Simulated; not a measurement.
Step 7 of a relaxation of a melt-quenched model of amorphous Si24O50Sn. It is a model cell: composition and starting density were chosen by hand, and all elements were melted together.

```yaml
crystal:
  lattice:
    - [10.32458, 0.11844, -0.24368]
    - [0.11844, 10.72505, -0.31980]
    - [-0.24368, -0.31980, 10.21463]
  atoms:
    - { symbol: Si, position: [0.31934, 0.98357, 0.20324] }
    - { symbol: Si, position: [0.22502, 0.98798, 0.90630] }
    - { symbol: Si, position: [0.16524, 0.94010, 0.42311] }
    - { symbol: Si, position: [0.55061, 0.37459, 0.75915] }
    - { symbol: Si, position: [0.48243, 0.77901, 0.36566] }
    - { symbol: Si, position: [0.99895, 0.37790, 0.86789] }
    - { symbol: Si, position: [0.84015, 0.80355, 0.71525] }
    - { symbol: Si, position: [0.85684, 0.39654, 0.42428] }
    - { symbol: Si, position: [0.22841, 0.68631, 0.32161] }
    - { symbol: Si, position: [0.62017, 0.65234, 0.81563] }
    - { symbol: Si, position: [0.37466, 0.17285, 0.75127] }
    - { symbol: Si, position: [0.38096, 0.34580, 0.52897] }
    - { symbol: Si, position: [0.11217, 0.39833, 0.07638] }
    - { symbol: Si, position: [0.92129, 0.95998, 0.97430] }
    - { symbol: Si, position: [0.33360, 0.73052, 0.81506] }
    - { symbol: Si, position: [0.49721, 0.16570, 0.33112] }
    - { symbol: Si, position: [0.43831, 0.99440, 0.54531] }
    - { symbol: Si, position: [0.79698, 0.73151, 0.06216] }
    - { symbol: Si, position: [0.87490, 0.91327, 0.45358] }
    - { symbol: Si, position: [0.77496, 0.66716, 0.33515] }
    - { symbol: Si, position: [0.21440, 0.65033, 0.03902] }
    - { symbol: Si, position: [0.08173, 0.63123, 0.78053] }
    - { symbol: Si, position: [0.80187, 0.25045, 0.65444] }
    - { symbol: Si, position: [0.13406, 0.43032, 0.36553] }
    - { symbol: O, position: [0.30475, 0.96961, 0.04486] }
    - { symbol: O, position: [0.97945, 0.72644, 0.70909] }
    - { symbol: O, position: [0.20216, 0.73603, 0.17359] }
    - { symbol: O, position: [0.46918, 0.30088, 0.40589] }
    - { symbol: O, position: [0.46991, 0.43334, 0.63262] }
    - { symbol: O, position: [0.78815, 0.97773, 0.33629] }
    - { symbol: O, position: [0.34411, 0.68710, 0.96661] }
    - { symbol: O, position: [0.12516, 0.34569, 0.22335] }
    - { symbol: O, position: [0.06892, 0.98407, 0.93437] }
    - { symbol: O, position: [0.84967, 0.29676, 0.29565] }
    - { symbol: O, position: [0.09005, 0.67993, 0.93794] }
    - { symbol: O, position: [0.96653, 0.45075, 0.01645] }
    - { symbol: O, position: [0.83868, 0.90546, 0.84307] }
    - { symbol: O, position: [0.12447, 0.30344, 0.94262] }
    - { symbol: O, position: [0.90184, 0.83705, 0.07011] }
    - { symbol: O, position: [0.22377, 0.50433, 0.07246] }
    - { symbol: O, position: [0.32123, 0.23778, 0.61534] }
    - { symbol: O, position: [0.83699, 0.12707, 0.57400] }
    - { symbol: O, position: [0.80629, 0.88081, 0.58794] }
    - { symbol: O, position: [0.78771, 0.52905, 0.38445] }
    - { symbol: O, position: [0.46320, 0.05081, 0.69672] }
    - { symbol: O, position: [0.67835, 0.71899, 0.95958] }
    - { symbol: O, position: [0.86134, 0.07744, 0.06284] }
    - { symbol: O, position: [0.36753, 0.12418, 0.24392] }
    - { symbol: O, position: [0.79385, 0.37110, 0.55962] }
    - { symbol: O, position: [0.38483, 0.65907, 0.34724] }
    - { symbol: O, position: [0.79510, 0.63944, 0.17421] }
    - { symbol: O, position: [0.52461, 0.07107, 0.44895] }
    - { symbol: O, position: [0.01971, 0.97185, 0.46637] }
    - { symbol: O, position: [0.48031, 0.84725, 0.51393] }
    - { symbol: O, position: [0.28073, 0.00755, 0.51212] }
    - { symbol: O, position: [0.73054, 0.69409, 0.71966] }
    - { symbol: O, position: [0.65856, 0.27062, 0.72072] }
    - { symbol: O, position: [0.01253, 0.41101, 0.45355] }
    - { symbol: O, position: [0.60946, 0.16831, 0.22596] }
    - { symbol: O, position: [0.03967, 0.48586, 0.76963] }
    - { symbol: O, position: [0.27103, 0.87107, 0.80700] }
    - { symbol: O, position: [0.18920, 0.79095, 0.43349] }
    - { symbol: O, position: [0.62862, 0.72738, 0.34056] }
    - { symbol: O, position: [0.44946, 0.28845, 0.83676] }
    - { symbol: O, position: [0.22941, 0.64104, 0.72811] }
    - { symbol: O, position: [0.26421, 0.11388, 0.83741] }
    - { symbol: O, position: [0.88569, 0.76533, 0.38682] }
    - { symbol: O, position: [0.89600, 0.29036, 0.78991] }
    - { symbol: O, position: [0.42750, 0.88038, 0.25859] }
    - { symbol: O, position: [0.48281, 0.71701, 0.77061] }
    - { symbol: O, position: [0.17803, 0.97692, 0.27030] }
    - { symbol: O, position: [0.12896, 0.57398, 0.32536] }
    - { symbol: O, position: [0.26059, 0.42085, 0.46269] }
    - { symbol: O, position: [0.60836, 0.50353, 0.83800] }
    - { symbol: Sn, position: [0.79459, 0.12884, 0.24078] }
```

Method: PBE, scalar-relativistic without spin-orbit coupling (plane waves to 420 eV, PAW). Sampling: the zone centre alone; Fermi-Dirac width 0.02 eV; no spin polarisation.

Problem. List the forces that the calculation returns.

Solution. 
```tsv
atom	Fx	Fy	Fz
Si1	-0.04	0.03	0.02
Si2	-0.02	0.02	-0.08
Si3	-0.05	0.04	-0.12
Si4	-0.05	0.03	-0.02
Si5	-0.02	0.04	0.00
Si6	-0.09	0.07	-0.02
Si7	-0.02	0.02	-0.03
Si8	0.08	0.02	-0.24
Si9	-0.01	0.07	0.05
Si10	0.02	0.03	-0.06
Si11	-0.03	0.01	0.00
Si12	-0.06	0.09	0.03
Si13	0.01	0.01	-0.03
Si14	-0.02	0.12	0.05
Si15	-0.01	0.03	-0.03
Si16	0.06	0.05	-0.07
Si17	0.02	0.01	-0.04
Si18	-0.06	0.08	-0.08
Si19	-0.22	0.34	-0.06
Si20	0.02	0.08	-0.14
Si21	0.01	0.03	0.01
Si22	0.04	0.04	-0.02
Si23	0.00	-0.01	0.02
Si24	-0.01	0.08	0.04
O25	-0.05	0.02	0.02
O26	-0.02	-0.03	0.05
O27	-0.01	0.02	0.00
O28	0.06	0.04	0.08
O29	0.05	-0.12	0.04
O30	0.09	-0.16	-0.08
O31	0.00	-0.06	-0.02
O32	-0.01	0.00	0.03
O33	0.07	-0.04	0.05
O34	-0.12	-0.03	0.04
O35	-0.03	-0.06	0.01
O36	0.02	-0.01	-0.04
O37	0.03	0.02	-0.11
O38	0.00	0.00	0.00
O39	0.00	-0.09	-0.01
O40	-0.05	-0.01	-0.05
O41	0.01	0.06	0.04
O42	-0.04	0.01	0.01
O43	0.18	0.03	0.06
O44	0.07	0.00	0.24
O45	0.03	-0.01	0.03
O46	-0.04	-0.07	0.08
O47	0.02	-0.09	-0.05
O48	0.01	0.00	-0.03
O49	0.01	0.07	0.03
O50	-0.02	-0.01	-0.02
O51	0.09	0.05	0.03
O52	-0.06	-0.03	0.00
O53	0.08	-0.06	0.21
O54	-0.01	-0.04	0.04
O55	-0.02	0.02	0.04
O56	-0.01	0.00	0.10
O57	0.04	-0.04	0.02
O58	-0.07	-0.05	0.05
O59	-0.02	-0.07	0.03
O60	-0.09	0.01	0.05
O61	0.05	-0.02	0.10
O62	-0.07	-0.04	-0.07
O63	0.03	-0.01	0.00
O64	0.03	-0.01	-0.05
O65	-0.01	0.00	0.00
O66	0.01	0.01	0.01
O67	-0.10	-0.16	0.01
O68	0.14	-0.17	-0.09
O69	0.03	-0.04	-0.03
O70	-0.01	0.02	-0.02
O71	0.09	-0.07	0.06
O72	0.06	-0.05	-0.01
O73	0.01	-0.20	-0.13
O74	0.04	0.01	-0.08
Sn75	-0.03	0.10	0.13
```
(forces in eV/Å)
